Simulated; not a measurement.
The reference is Pt in the fcc (Cu type) structure (space group Fm-3m, No. 225; relaxed with 0.1 eV smearing).

```yaml
crystal:
  lattice:
    - [0.00000, 1.98594, 1.98594]
    - [1.98594, 0.00000, 1.98594]
    - [1.98594, 1.98594, 0.00000]
  atoms:
    - { symbol: Pt, position: [0.00000, 0.00000, 0.00000] }
```

Cartesian axes are those of the cell as printed.

Calculations: Kohn–Sham DFT with the PBE functional, run with PAW and 420 eV plane waves, scalar-relativistic without spin-orbit coupling, earlier PAW set.

Strains are applied to the cell and any free atomic positions relax; under biaxial strain the out-of-plane vector relaxes too.

One change was made to it. Results:

The pressure (mean of the normal stresses, compression positive) goes from zero to 6.2 GPa; the shortest interatomic distance falls by 0.070 Å to 2.739 Å.

Q: Which change produced these results?
(A) isotropic strain +2.20 %
(B) tensor shear ε_xz = −3.25 %
(C) biaxial strain −4.02 %, plane normal [001], relaxed out of plane
(D) biaxial strain −2.48 %, plane normal [111], relaxed out of plane

A: D, biaxial strain −2.48 %, plane normal [111], relaxed out of plane. For comparison, the pressure in the other runs: tensor shear ε_xz = −3.25 % gives 1.1 GPa; biaxial strain −4.02 %, plane normal [001], relaxed out of plane gives 8.3 GPa; isotropic strain +2.20 % gives -13.4 GPa.

No phonon test of stability was made. All final runs are without spin polarisation. Pt lies near a magnetic instability that expansion can trigger; it was not tested.
